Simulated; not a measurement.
MgO₂H₂ (P-3m1, No. 164), treated with G0W0@PBEsol (plane waves, hard PAW, contour deformation, complete-basis limit).

Settings: largest k mesh 9×9×4 (not extrapolated in the mesh).

Cell (measured lattice):

MgH2O2 is taken in the trigonal space group P-3m1 (No. 164), Pearson symbol hP5. Conventional cell: a = b = 3.142 Å, c = 4.766 Å, α = β = 90.00°, γ = 120.00°. Mg on 1a sees 6 O at 2.099 Å (octahedral). O on 2d is coordinated by 1 H at 0.995 Å and 3 Mg at 2.099 Å (tetrahedral). H on 2d is surrounded by 1 O at 0.995 Å. (Neighbours: up to the widest gap in distance over summed covalent radii, below 1.35, at either atom; cation-cation and far metal-metal contacts left out.)

Q: Estimate the band gap that the calculation returns.

A: 
band gap: 7.36 eV (direct)

Note: cell and atoms aren't relaxed at this level; the gap holds a correction of +0.51 eV to the complete basis.

The computed numbers hold no vibrational or temperature effects.

It cost very roughly 2.4 core-hours of CPU time.
